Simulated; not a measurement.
**MoP: uniaxial strain ε_zz = +2.08 %**

The parent structure is MoP (space group P-6m2, No. 187; a = 3.2350 Å, c = 3.1816 Å). Axes: x lies along a and z along c of the hexagonal cell.

One thing is altered: the cell is stretched by 2.08 % along z with no lateral relaxation; the atoms relax in the strained cell.

The values are results of plane-wave PAW DFT at the r2SCAN level (unnamed code 500 eV), without spin-orbit coupling, not measurements. Settings: 17×17×15 k-points, 0.05 eV Fermi–Dirac smearing.

| quantity | base | changed | shift |
|---|---|---|---|
| volume per atom | 14.42 Å³ | 14.72 Å³ | +0.30 Å³ |
| space group | P-6m2 (No. 187) | P-6m2 (No. 187) | – |
| shortest interatomic distance | 2.453 Å | 2.475 Å | +0.022 Å |
| energy relative to the base (free energy F) | 0 meV/atom | +9.6 meV/atom | +9.6 meV/atom |
| pressure (mean of the normal stresses, compression positive) | 0.0 GPa | -5.3 GPa | -5.3 GPa |
| band gap | zero | zero | – |
| stress (xx, yy, zz, yz, xz, xy; compression positive) (rough) | – | (-2.9, -2.9, -10.1, 0.0, 0.0, 0.0) GPa | – |

Final structure:

```yaml
crystal:
  lattice:
    - [3.23497, 0.00000, 0.00000]
    - [-1.61748, 2.80157, 0.00000]
    - [0.00000, 0.00000, 3.24774]
  atoms:
    - { symbol: Mo, position: [0.00000, 0.00000, 0.00000] }
    - { symbol: P, position: [0.66667, 0.33333, 0.50000] }
```

Cost of the whole job for the changed cell (relaxation, final SCF and bands): very roughly 50 core-seconds.

Without a gap, meshes like the base's 17×17×15 leave anisotropic stresses uncertain by several tenths of a GPa, and small strain energies with them. No phonon test of stability was made. The final runs are not spin-polarised. An odd electron count without spin: MoP.
